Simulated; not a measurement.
The reference is Cu in the fcc (Cu type) structure (space group Fm-3m, No. 225; relaxed with 0.1 eV smearing).

```
Cu
1.0
    0.00000     1.78189     1.78189
    1.78189     0.00000     1.78189
    1.78189     1.78189     0.00000
Cu
1
Direct
  0.00000   0.00000   0.00000
```

Cartesian axes are those of the cell as printed.

Computed with PBEsol (plane waves to 420 eV, PAW, no spin-orbit coupling).

For the base:

| Property | Value |
|---|---|
| Pressure | 0.0 GPa |
| Shortest interatomic distance | 2.520 Å |

Perturbation: tensor shear ε_xy = +1.43 % (engineering shear γ = 0.0286), atoms relaxed at fixed cell.

Question: What happens to the pressure?

Answer: The pressure (mean of the normal stresses, compression positive) goes from zero to 0.1 GPa.

Question: Estimate the effect on the shortest interatomic distance.

Answer: The shortest interatomic distance drops by 0.036 Å, from 2.520 Å to 2.484 Å.

Question: What happens to the energy relative to the base?

Answer: The energy grows by 2.7 meV/atom.

The cells carry an imposed strain or load. Whether these cells are dynamically stable was not tested. All final runs are without spin polarisation.

The program is a first-principles code.
